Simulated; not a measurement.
HfN under a change: N vacancy, symmetric start

The parent structure is an 8-atom supercell of HfN in the rock salt structure (space group Fm-3m, No. 225; a = 4.5016 Å) at its relaxed geometry.

Perturbation: one N atom is removed, atoms relaxed at fixed cell.

The values are results of PBEsol, without spin-orbit coupling, not measurements. k-mesh 8×8×8 (Γ-centred); smearing 0.05 eV (Fermi–Dirac).

The pressure goes from zero to -1.0 GPa and the energy gained by relaxation amounts to 0.00 eV. The largest displacement of a host atom from its site in the perfect cell comes out as 0.00 Å and the mean distance from the defect site to its nearest host atoms stays 2.25 Å.

Final structure:

```
Hf4N3
1.0
   -4.50165     0.00000     0.00000
    0.00000     0.00000     4.50165
    0.00000     4.50165     0.00000
N Hf
3 4
Direct
  0.50000   0.00000   0.50000
  0.50000   0.50000   0.00000
  0.00000   0.50000   0.50000
  0.50000   0.50000   0.50000
  0.00000   0.50000   0.00000
  0.00000   0.00000   0.50000
  0.50000   0.00000   0.00000
```

The cell is small, so the values are those of an ordered compound at a high defect concentration; dilute-limit values will differ. Symmetry fixes every atom in this cell: each Hf atom next to the vacancy lies midway between two periodic images of it. The zero displacement and relaxation energy follow from that and don't show that Hf atoms stay put around an isolated vacancy. Distortions that break the symmetry weren't tried, so the structure may be a saddle. All final runs are without spin polarisation. An odd electron count without spin: Hf4N3 and HfN. The defect cell is not spin-polarised.
